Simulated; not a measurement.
Step 3 of the relaxation of Ni interstitial in polar orthorhombic ZrO2, charge +1: positions (Å) and forces (eV/Å). These are PBE, PAW (plane waves to 420 eV) values and carry that method's errors. 2×2×2 shifted k-points, spin-polarised from a moment of 1 μB. The relaxation began from host sites, with small random moves. Other starts of this defect can end lower.

```
97
Lattice="10.6476 0.0000 0.0000 0.0000 10.1959 0.0000 0.0000 0.0000 10.2564" Properties=species:S:1:pos:R:3:forces:R:3 pbc="T T T"
Zr     0.1579     1.3421     1.3377   -0.0217   -0.0871    0.0079
Zr     2.5220     1.3022     3.9209    0.0857    0.1943    0.1320
Zr     2.8576     3.7364     1.2658   -0.0395   -0.1046   -0.0132
Zr     5.1802     3.7473     3.9107   -0.0581   -0.1017    0.1020
O      0.7207     0.3680     3.1628   -0.0476    0.0394   -0.0609
O      1.2192     2.7228     0.0860   -0.0111   -0.0022    0.0136
O      1.5186     2.7943     2.6812   -0.2767   -0.2404   -0.3721
O      1.9343     0.3338     0.5962    0.0093    0.0307   -0.0082
O      3.4067     4.8643     3.0742    0.2479    0.2212    0.0111
O      3.8904     2.3506     0.0615    0.0042    0.0174   -0.0137
O      4.1293     2.4082     2.6372    0.0063   -0.0512   -0.0742
O      4.6191     4.7524     0.5867    0.0036    0.0299    0.0240
Zr     0.1690     1.3517     6.4611   -0.0482   -0.0528    0.1120
Zr     2.5039     1.3235     9.0457    0.0016   -0.0414   -0.0791
Zr     2.9170     3.6888     6.5685   -0.1418    0.0032   -0.2137
Zr     5.2108     3.7430     9.0377   -0.0780   -0.0345   -0.0671
O      0.7326     0.3076     8.2689    0.0218    0.0377    0.0178
O      1.1553     2.7244     5.1889   -0.0827   -0.1368    0.1406
O      1.4815     2.6917     7.7766   -0.0089    0.0126    0.0361
O      1.9537     0.3225     5.7174   -0.0414   -0.0312    0.0713
O      3.4220     4.7576     8.3075    0.0336    0.0919    0.1288
O      3.9100     2.2962     5.2473    0.0310   -0.0974   -0.0334
O      4.1563     2.3636     7.7841    0.0162   -0.0584    0.0888
O      4.6413     4.7319     5.7436    0.0021    0.0616   -0.0218
Zr     0.1614     6.4346     1.3273   -0.0907    0.1168   -0.0989
Zr     2.5034     6.6244     3.8538    0.1240    0.0792    0.0668
Zr     2.8462     8.8431     1.2911    0.0209    0.0317   -0.0132
Zr     5.1761     8.8453     3.9002   -0.0211    0.0471   -0.0076
O      0.6876     5.4566     3.1615   -0.1386    0.2388   -0.1201
O      1.2301     7.8147     0.0365   -0.0497   -0.0149    0.0383
O      1.4203     7.8920     2.5937    0.0327   -0.0344   -0.0836
O      1.9293     5.4173     0.5581   -0.0144    0.0079    0.0521
O      3.3918     9.8620     3.1359    0.0458   -0.0854   -0.0506
O      3.8888     7.4505     0.0477   -0.0188   -0.0212    0.0316
O      4.1022     7.4981     2.6071    0.0508   -0.0144   -0.0343
O      4.6033     9.8635     0.5760    0.0128    0.0060    0.0258
Zr     0.1764     6.4424     6.4322   -0.0745    0.0493    0.0929
Zr     2.4957     6.4539     9.0157    0.0767    0.0400   -0.0321
Zr     2.8428     8.8381     6.4753   -0.0265    0.0651   -0.0074
Zr     5.1800     8.8218     9.0174    0.0221    0.0677   -0.0276
O      0.7524     5.4002     8.2238   -0.0264   -0.0339   -0.0288
O      1.2288     7.8277     5.1656   -0.1376    0.0190    0.0225
O      1.4556     7.8028     7.7262    0.0453   -0.0103    0.0144
O      1.9936     5.3837     5.6542   -0.1348    0.0661    0.0801
O      3.3884     9.8418     8.2923    0.0029    0.0108   -0.0157
O      3.8765     7.4716     5.1764    0.0636    0.0112    0.0282
O      4.1240     7.4520     7.7429    0.0088    0.0130    0.0038
O      4.6103     9.8375     5.7251    0.0118   -0.0192   -0.0233
Zr     5.4810     1.3608     1.3402    0.0237   -0.0700   -0.0308
Zr     7.7940     1.3470     3.8821    0.0474   -0.0158    0.0982
Zr     8.1255     3.7246     1.2849   -0.0098   -0.0247   -0.0342
Zr    10.2527     3.7633     3.8950   -0.0799   -0.1750    0.1488
O      6.0325     0.3416     3.1529   -0.0230    0.0008    0.0041
O      6.5497     2.7224     0.0656   -0.0207   -0.0237    0.0092
O      6.7702     2.7376     2.6208   -0.0188    0.0317   -0.0136
O      7.2680     0.3366     0.5971    0.0046   -0.0016   -0.0058
O      8.6413     4.7928     3.0976    0.0065   -0.0044   -0.0234
O      9.2063     2.3608     0.0360    0.0239    0.0263    0.0677
O      9.3918     2.3511     2.6003    0.0262   -0.0073   -0.0845
O      9.9156     4.7579     0.5753    0.0400    0.0297    0.0473
Zr     5.5007     1.3355     6.4570    0.0259   -0.0326    0.0411
Zr     7.8408     1.3307     9.0262   -0.0747   -0.0766   -0.0115
Zr     8.1158     3.7474     6.4894    0.0214   -0.0670    0.0103
Zr    10.5007     3.7339     9.0245   -0.0580   -0.0249   -0.0874
O      6.0594     0.3122     8.2817    0.0204   -0.0251    0.0272
O      6.5269     2.7236     5.1868    0.0114    0.0110    0.0249
O      6.7902     2.7078     7.7683    0.0438   -0.0179   -0.0388
O      7.2552     0.3130     5.6983    0.0448   -0.0045    0.0126
O      8.7198     4.7534     8.2912    0.0137    0.0068    0.0585
O      9.1383     2.3849     5.1831   -0.0567   -0.0289    0.0105
O      9.4625     2.3709     7.7358   -0.0049    0.0249    0.0581
O      9.8622     4.7844     5.7034    0.1934    0.0840   -0.0296
Zr     5.4928     6.4491     1.3314    0.0242    0.0744   -0.0453
Zr     7.8062     6.4880     3.8948   -0.0346    0.0733    0.0185
Zr     8.1518     8.8321     1.3180    0.0123    0.0495   -0.0235
Zr    10.4611     8.8614     3.8768   -0.0253    0.0176    0.0522
O      6.0287     5.4494     3.1647   -0.0307    0.0324   -0.0594
O      6.5457     7.8227     0.0557    0.0060   -0.0241    0.0105
O      6.7615     7.8411     2.6154    0.0267   -0.0184   -0.0014
O      7.2521     5.4271     0.5677   -0.0302   -0.0058    0.0300
O      8.7045     9.8654     3.1410    0.0218   -0.0592   -0.0036
O      9.2127     7.4669     0.0494   -0.0579    0.0011   -0.0470
O      9.4198     7.4745     2.6059    0.0631   -0.0524    0.0430
O      9.9366     9.8703     0.5824   -0.0203   -0.0042   -0.0136
Zr     5.5023     6.4384     6.4585   -0.0146    0.0552   -0.0156
Zr     7.8382     6.4490     9.0181    0.0474    0.0373   -0.0090
Zr     8.1573     8.8377     6.4578    0.0088    0.0299   -0.0192
Zr    10.4955     8.8218     9.0106    0.0228   -0.0010   -0.0160
O      6.0744     5.4202     8.2660   -0.0094   -0.0244   -0.0246
O      6.5346     7.8198     5.1782    0.0235   -0.0181    0.0285
O      6.7940     7.8136     7.7419   -0.0042   -0.0153    0.0186
O      7.2729     5.4359     5.7088   -0.0664    0.0279   -0.0331
O      8.7220     9.8484     8.2716   -0.0044   -0.0123    0.0165
O      9.2020     7.4846     5.1703    0.0274    0.0138    0.0180
O      9.4622     7.4487     7.7306   -0.0169   -0.0021   -0.0067
O      9.9318     9.8809     5.7053   -0.0630   -0.0994   -0.0464
Ni     2.0185     4.0813     4.1387    0.5013   -0.0257    0.0285
```

The cell's energy here lies 0.055 eV above the relaxed end, reached after 9 steps.
